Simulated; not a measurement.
**PbF2: stress against strain**

PbF2 (fluorite, Fm-3m, 18.007 Å³/atom at rest) under an equal strain ε in the (111) plane with the normal axis free, as in a coherent film. PBE in a plane-wave DFT program (PAW, default set), 420 eV, 10×10×10 Γ-centred mesh, Fermi-Dirac smearing 0.05 eV; ions are relaxed within the symmetry of each cell. Stress is positive for a compressed cell.

Here s stands for strain and y for stress xx.

| strain (%) | stress xx (GPa) |
|---|---|
| -1.25 | 1.11 |
| -0.83 | 0.74 |
| -0.42 | 0.37 |
| 0.00 | 0.00 |
| 0.42 | -0.36 |
| 0.83 | -0.70 |
| 1.25 | -1.05 |
| 2.50 | ? |

Problem. Fit y against s with a straight line, and predict the withheld value at s = 2.50.

Solution. Means: s 0, y 0.016. About the means, the sum of products is -4.2018 and the sum of squares of s is 4.8556; the slope is their ratio. Least squares gives y = 0.016 - 0.8654·s. Residuals (row less fit): 0.012, 0.006, -0.009, -0.016, -0.013, 0.002, 0.016; standard error 0.014 (degrees of freedom: 5). The slope gives the biaxial elastic modulus of this plane = 87 ± 0.6 GPa. At the withheld row, y = 0.016 - 0.8654 × 2.50 = -2.147 GPa. The calculation gives -2.01 GPa, 0.137 GPa above the prediction (4.4 % of the range of y in the table). The row lies outside the fitted rows, so this is an extrapolation. From the scatter of the fitted rows alone, a prediction at this place has a standard error of 0.021 GPa, so the miss is 6.5 times that.

One order more, fitted to all 13 runs of the series, follows each within 0.01, so the miss is the next term of a smooth law. PbF2 is here the β form. Rows are the converged runs of the series near zero and its far end; series whose fitted rows scatter by over a few per cent of the range, as at a crossing or softening among them, aren't shown in this form. Most that stay on the fit to the last digits aren't either.
